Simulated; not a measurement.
For HfO₂ (P4₂/nmc, No. 137, 6 atoms in the cell; start mp-1018721; high-temperature phase), PBEsol (PAW) gives:

| Quantity | Value |
|---|---|
| lattice constant a | 3.567 Å |
| c axis length | 5.165 Å |

Problem. What does PBE-D4 (PAW) give for the same quantities?

Solution. 
- lattice constant a: 3.589 Å (goes up by 0.6 %)
- lattice parameter c: 5.223 Å (increases by 1.1 %)

Changes are worked out from the printed values.

Unless a cell is named, each level is at its own relaxed cell (PBEsol 10.95, PBE-D4 11.21 Å³/atom).

Levels without +SOC leave out spin–orbit coupling, which shifts energies and cells of such heavy elements.

Caveats: the relaxation could not lower the start's symmetry, so the cell can be a saddle point above a distorted one (PBEsol, PBE-D4). The program's density-functional and Hartree–Fock values are scalar-relativistic unless marked +SOC, with PAW data made under PBE.

A start named mp-… is a Materials Project structure, which need not be a measured phase.
